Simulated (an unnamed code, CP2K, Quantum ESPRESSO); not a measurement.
**Code comparison for BaMg₃ (Pmm2, 4 atoms in the cell)**

Zone-centre phonon calculation.

```
BaMg3
1.0
    3.63340     0.00000     0.00000
    0.00000     5.19982     0.00000
    0.00000     0.00000     6.71728
Ba Mg
1 3
Direct
  0.00000   0.00000   0.15934
  0.50000   0.00000   0.65900
  0.50000   0.50000   0.40545
  0.00000   0.50000   0.77620
```

Shared settings, as the unnamed code writes them: kpoints.mp_grid.grid = 7 5 4; scf.occupations.method = gaussian; scf.occupations.width = 0.1 eV. Potentials and cutoffs stand in the table.

```tsv
code	model	highest zone-centre frequency (cm⁻¹)	cutoff
Quantum ESPRESSO	LDA (PZ), GBRV 1.5 ultrasoft (LDA) pseudopotentials	220	40 Ry
unnamed code	LDA (PW92), PAW files made with PBE	218	default
```

The same LDA comes in different parametrisations, which differ slightly.

The starting cell comes from a database of computed structures (which also holds hypothetical and non-ambient phases and stackings), without a prior relaxation at this level. Its lattice was rescaled by a random factor within 2.5 % of one.

Keys are those of the unnamed code.
